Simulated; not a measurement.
Functionals compared on a constructed model of the (111)B surface of 3C silicon carbide, C-terminated, full C adlayer on top sites (bottom of the slab: 1 H on 1 bottom site), in the program (plane waves, PAW). The structure was relaxed with PBE; the other rows are single points on it. Cutoff 420 eV (500 eV for r2SCAN).

Model: 10-atom slab, 11.3 Å thick at the start with caps and adatoms (thin: gaps and levels are the slab's own), 10x10x1 mesh, Fermi-Dirac 0.025 eV, dipole correction, 2 atoms held, the rest relaxed; held to the start's symmetry, so lower structures may exist; spin-polarised, ending with about 0.1 μB a cell, a value that depends on the mesh; orders that need a larger cell were not tried, no spin-orbit, no U. The slab shows no gap on its mesh. It is one candidate, not shown to be the stable structure of the face. These notes are the PBE run's. r2SCAN: The program's check for a lower electronic state was not made.

```csv
functional,work function of the top face (eV),rough cost of the single point
PBE,8.00,–
r2SCAN,8.10,about 60 core-seconds (a rough figure)
```

The program is a first-principles code.
